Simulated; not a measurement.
**Computed paths: Ru-vacancy pair in bcc Nb, neutral cell**

Defect: Ru-vacancy pair (Ru on one host Nb site, one Nb site vacant) in bcc Nb, neutral cell. Method: PBE, PAW (plane waves to 420 eV).

Settings: 36 host sites, the relaxed PBE lattice, a 2×2×3 k-point mesh shifted by half a step, smearing 0.10 eV, spin-restricted, no image-charge correction. The cell is 3×3×2 conventional cells, only 6.62 Å thick along its short axis. In the lowest site (Ru-vacancy distance 3.31 Å) the vacancy therefore lies midway between Ru and its periodic image, as does the hopping Nb atom at its start, which is why two Ru neighbours are listed there. The site energy difference of 0.56 eV and the backward barrier of 0.83 eV include this second Ru and may be far from those of an isolated pair. Energies are static. Forms of the defect that were not tried may lie lower.

Barriers: single points on a 3×3×4 k-point mesh shifted by half a step at the bands' geometries (they differ from the bands' own by up to 0.10 eV, and are uncertain by about as much).

```json
[
 {"Route": "a nearby Nb atom hops onto the vacant site (Ru-vacancy distance between ideal sites 2.87 → 3.31 Å)", "Start site over the lowest site run (eV)": "0.56", "Hop (Å)": "2.60", "Forward barrier (eV)": "0.27", "Backward barrier (eV)": "0.83", "Neighbours at the start": "2 Nb at 2.80, Nb at 2.84, 2 Nb at 2.88, Nb at 2.90, Nb at 2.97, 2 Nb at 3.17, 2 Nb at 3.38; Ru at 3.28, Ru at 3.35 Å", "Neighbours at the saddle": "2 Nb at 2.72, Nb at 2.86, 2 Nb at 2.95, Nb at 3.15, 2 Nb at 3.32; Ru at 2.86 Å", "Saddle order": "not checked, on a symmetry element", "Forward, on the band's own sampling (eV)": "0.17"},
 {"Route": "direct exchange of Ru with the vacancy (Ru-vacancy distance between ideal sites 2.87 Å throughout)", "Start site over the lowest site run (eV)": "0.56", "Hop (Å)": "3.05", "Forward barrier (eV)": "1.37", "Backward barrier (eV)": "1.37", "Neighbours at the start": "Nb at 2.73, Nb at 2.76, 3 Nb at 2.79, 2 Nb at 2.83, 3 Nb at 3.28, 2 Nb at 3.30, Nb at 3.35 Å", "Neighbours at the saddle": "2 Nb at 2.69, 2 Nb at 2.77, 2 Nb at 2.78, Nb at 3.47 Å", "Saddle order": "not checked, on a symmetry element", "Forward, on the band's own sampling (eV)": "1.27"}
]
```

Paths come from climbing-image nudged elastic band runs. Of the routes that converged and passed our checks, the lowest saddle point lies 0.83 eV above the lowest of the sites run (a nearby Nb atom hops onto the vacant site (Ru-vacancy distance between ideal sites 2.87 → 3.31 Å)); other sites, such as split forms, and other routes may lie lower. A band can be held on a symmetry element, so unchecked saddle points there may be too high.

The whole set of runs took around 4 core-hours (rough).
